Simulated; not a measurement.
zinc blende AlP, (001) cell, strained to ZnS (held in plane at the lattice of ZnS): strain -1.17 and -1.17 % in plane, +1.10 % along the normal after relaxing.

```
CELL_PARAMETERS angstrom
      3.84930     0.00000     0.00000
      0.00000     3.84930     0.00000
      0.00000     0.00000     5.56890
ATOMIC_POSITIONS crystal
  Al 0.00000 0.00000 0.00000
  P  0.50000 0.00000 0.25000
  Al 0.50000 0.50000 0.50000
  P  0.00000 0.50000 0.75000
```

Methods: PBE (plane waves to 420 eV, PAW); HSE06 (plane waves to 420 eV, PAW). Geometries and values that name no level are of the first. No spin–orbit coupling; PBE gaps are too small against experiment. Its k-point mesh 8×8×6, Fermi–Dirac width 0.01 eV. HSE06 ran on meshes of its own (5×5×4); its edges and gaps are taken over the mesh and over extra points off it, mostly where PBE has its edges.

All levels ran on one geometry.

```tsv
level	mesh	gap (eV)	valence edge over the mean potential (eV)	conduction edge (eV)
PBE	8×8×6	1.53	2.79	4.33
HSE06	5×5×4	?	?	?
```

Complete the blanks.


- HSE06, gap (eV): 2.22
- HSE06, valence edge over the mean potential (eV): 2.31
- HSE06, conduction edge (eV): 4.53
